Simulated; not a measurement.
# Competing hops of interstitial H in RbAlF4 (P4/mbm), charge state +1

Consider interstitial H in RbAlF4 (P4/mbm), charge state +1. Method: PBE, PAW (plane waves to 420 eV).

Cell of 96 host sites held at the relaxed PBE lattice; the Γ point alone; Fermi-Dirac width 0.01 eV, spin-restricted; finite-size errors left in. Static, classical nuclei. The charge state is imposed; whether it is stable for some Fermi level was not computed. Sites that were not tried may lie lower.

Barriers: single points on a 2×2×2 k-point mesh shifted by half a step at the bands' geometries.

```
Route                                      Start site over the lowest site run (eV)  Hop (Å)  Forward barrier (eV)  Backward barrier (eV)   Neighbours at the start                        Neighbours at the saddle  Saddle order  Forward, on the band's own sampling (eV)
-----------------------------------------  ----------------------------------------  -------  --------------------  ---------------------  ------------------------  ----------------------------------------------  ------------  ----------------------------------------
a concerted move, in which H travels most                                      0.00     2.55                  0.89                   0.61  2 F at 1.15, F at 2.19 Å                          F at 0.94, F at 2.15 Å   not checked                                      0.89
a concerted move, in which H travels most                                      0.00     2.38                  1.04                   0.73  2 F at 1.15, F at 2.19 Å  F at 0.97, 2 F at 2.09, F at 2.10, F at 2.16 Å   not checked                                      1.04
```

Paths come from nudged elastic bands with a climbing image.   A further band (a concerted move, in which H travels most, 2.61 Å) gave 0.66 eV forward on its own sampling, 0.66 eV above the lowest site run. It joins two equivalent lowest sites and has the lowest barrier of the three bands; its saddle order was not checked either.

The whole set of runs took very roughly 5 core-hours.
